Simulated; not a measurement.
Defect reactions in BP (zinc blende)

Each row is products less reactants, the perfect crystal making up the balance. Values in eV.

Plane-wave PAW calculations with the program, its default PAW set, cutoff 420 eV, 500 eV for r2SCAN. The structures are at rest with PBE, within the held lattices; other levels are single points on them. Neutral cells; Fermi-Dirac smearing of at most 0.05 eV in the solids, energies taken to zero width. The lattices are those relaxed with PBE, so at other levels the solids can be strained, which adds to the spread. Larger cells are relaxed from a start prepared with the learned potential CHGNet, on a coarser mesh till forces fall under 0.03 eV/Å, which some starts already meet. A dispersion term (D3(BJ), or D4 for r2SCAN) was computed beside these levels and is taken off wherever the name lacks it. The PAW files were made for PBE and serve at the other functionals too. Space groups of crystals are read within 0.01 Å. No zero-point or thermal terms. The structures are the rest points that the relaxations reached, not proven lowest. No correction for cell size. For some rows a cell is symmetric and got no random move, so less symmetric positions weren't tried.

```tsv
system	r2SCAN	PBEsol
[S_P] → [H_i + S_P; H_i amid 1 S and 3 P; 1.9 Å apart]; H2 (gas)	1.81	1.53
[Se_P] → [H_i + Se_P; H_i amid 3 P and 1 Se and 3 B; 2.0 Å apart]; H2 (gas)	1.84	?
[Be_B] → [Be_B + H_i; H_i amid 1 Be and 1 P; 1.4 Å apart]; H2 (gas)	0.85	0.69
perfect crystal → [P_B] and [B_P]	7.62	6.76
[Be_B] → [Be_i]; B (R-3m)	4.23	3.61
```

Task: Fill in the missing entries.

Result: 
- [Se_P] → [H_i + Se_P; H_i amid 3 P and 1 Se and 3 B; 2.0 Å apart]; H2 (gas), PBEsol: 1.57
